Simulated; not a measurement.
Start from AlRu in the CsCl type structure (space group Pm-3m, No. 221; relaxed with 0.1 eV smearing).

```
AlRu
1.0
    2.98315     0.00000     0.00000
    0.00000     2.98315     0.00000
    0.00000     0.00000     2.98315
Al Ru
1 1
Direct
  0.50000   0.50000   0.50000
  0.00000   0.00000   0.00000
```

Cartesian axes are those of the cell as printed.

Level of theory: r2SCAN (plane waves to 500 eV, PAW, scalar-relativistic without spin-orbit coupling).

Before the change:

Shortest interatomic distance: 2.583 Å

Modification: the cell is stretched by 0.50 % along z with no lateral relaxation; the atoms relax in the strained cell.

**Question.** What happens to the stress?

**Answer.** The stress (xx, yy, zz, yz, xz, xy; compression positive) comes out as (-0.8, -0.8, -1.7, 0.0, 0.0, 0.0) GPa.

**Question.** How does this affect the energy relative to the base?

**Answer.** The energy grows by 0.4 meV/atom.

No phonon test of stability was made. All final runs are without spin polarisation.

The program is a code for electronic structure.
